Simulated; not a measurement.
Consider a 20-atom supercell of KNbO3 in the cubic perovskite structure (space group Pm-3m, No. 221; a = 3.9865 Å) at its relaxed geometry.

The values are results of PBEsol/PAW, no SOC, not measurements.

One neutral defect a cell, atoms relaxed at fixed cell.

One change was made to it. Results:

```tsv
quantity	base	after
gap of the supercell	1.53 eV	0.14 eV
pressure	0.0 GPa	13.6 GPa
total moment of the cell	–	2.0 μB
largest displacement of a host atom from its site in the perfect cell	–	1.63 Å
```

### Question
What was done to the base?
A) Na on a K site
B) K on a Nb site (antisite)
C) Mo on a Nb site, symmetric start
D) O interstitial (started 1.73 Å from the nearest host atom), symmetric start

### Answer
B, K on a Nb site (antisite). For comparison, the gap of the supercell in the other runs: Mo on a Nb site, symmetric start gives zero; Na on a K site gives 1.86 eV; O interstitial (started 1.73 Å from the nearest host atom), symmetric start gives 0.78 eV.

Other magnetic orders, which the real material may have, were not ruled out. In so small a cell the defect repeats every few ångströms: this is an ordered compound, not a dilute defect. A case with no gap was solved on a k-mesh chosen for an insulator, which is coarse for it. Defects with a symmetric start kept the site's symmetry and may sit on a saddle; the others started slightly shaken. Seeded moments were not kept for Mo on a Nb site and Na on a K site. No Hubbard U is applied, and correlation can decide whether such a compound is a metal. A gap here joins edges of opposite spin (a spin-flip gap). Many cubic perovskites are stable only at high temperature; tilts and polar distortions were not tested. This is not the structure that KNbO3 has at room temperature and ambient pressure.
